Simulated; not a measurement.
**Ca: thickness series**

The reference is Ca in the fcc (Cu type) structure (space group Fm-3m, No. 225; a = 5.5686 Å). Axes: x, y, z lie along the cube axes.

Free-standing slabs (1 atom(s) a layer) normal to [111] with 15 Å of vacuum; in-plane cell held at bulk.

Calculations: unnamed code, r2SCAN, PAW, cutoff 500 eV, without spin-orbit coupling, earlier PAW set.

Notes on the quantities. excess energy per area of both faces: slab less bulk energy over the cell's area: twice a surface energy; uncertain by up to 0.08 J/m²; layer's space group: with vacuum.

| change | excess energy per area of both faces | thickness between the outermost nuclei | shortest interatomic distance | layer's space group |
|---|---|---|---|---|
| base | – | – | 3.938 Å | – |
| 1 layer | – | – | 3.938 Å | P6/mmm (No. 191) |
| 2 layers | 0.99 J/m² | 3.03 Å | 3.788 Å | P-3m1 (No. 164) |
| 3 layers | 1.01 J/m² | 6.27 Å | 3.873 Å | P-3m1 (No. 164) |
| 4 layers | 1.02 J/m² | 9.49 Å | 3.876 Å | P-3m1 (No. 164) |
| 5 layers | 1.01 J/m² | 12.72 Å | 3.878 Å | P-3m1 (No. 164) |
| 6 layers | 1.0 J/m² | 15.96 Å | 3.886 Å | P-3m1 (No. 164) |
| 7 layers | 1.0 J/m² | 19.16 Å | 3.876 Å | P-3m1 (No. 164) |

The excess energy carries the mismatch between the slab's and the bulk's meshes. No phonon test of stability was made.
